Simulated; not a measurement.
## LiCl, response to strain

Take LiCl in the rock salt structure (space group Fm-3m, No. 225) as the base.

```
CELL_PARAMETERS angstrom
      0.00000     2.53210     2.53210
      2.53210     0.00000     2.53210
      2.53210     2.53210     0.00000
ATOMIC_POSITIONS crystal
  Li 0.00000 0.00000 0.00000
  Cl 0.50000 0.50000 0.50000
```

Cartesian axes are those of the cell as printed.

Strains are applied to the cell and any free atomic positions relax; under biaxial strain the out-of-plane vector relaxes too.

Level of theory: DFT with PBEsol, PAW potentials and a 420 eV plane-wave cutoff, scalar-relativistic without spin-orbit coupling.

```json
[
 {"biaxial strain, plane normal [001], relaxed out of plane (%)": "-3", "band gap (eV)": "6.51"},
 {"biaxial strain, plane normal [001], relaxed out of plane (%)": "-2.5", "band gap (eV)": "6.48"},
 {"biaxial strain, plane normal [001], relaxed out of plane (%)": "-2", "band gap (eV)": "6.45"},
 {"biaxial strain, plane normal [001], relaxed out of plane (%)": "-1.5", "band gap (eV)": "?"},
 {"biaxial strain, plane normal [001], relaxed out of plane (%)": "-1", "band gap (eV)": "6.40"},
 {"biaxial strain, plane normal [001], relaxed out of plane (%)": "-0.5", "band gap (eV)": "6.37"},
 {"biaxial strain, plane normal [001], relaxed out of plane (%)": "0", "band gap (eV)": "6.35"}
]
```

### Question
Fit E_g = E₀ + Dε (ε in %) to the rows shown and predict the withheld row.

### Answer
Least squares on the printed values gives E₀ = 6.35 eV, D = -53.6 meV per % of strain (largest residual 0.00 eV); this predicts 6.43 eV, and the run gives 6.43 eV, in agreement.

No phonon test of stability was made.
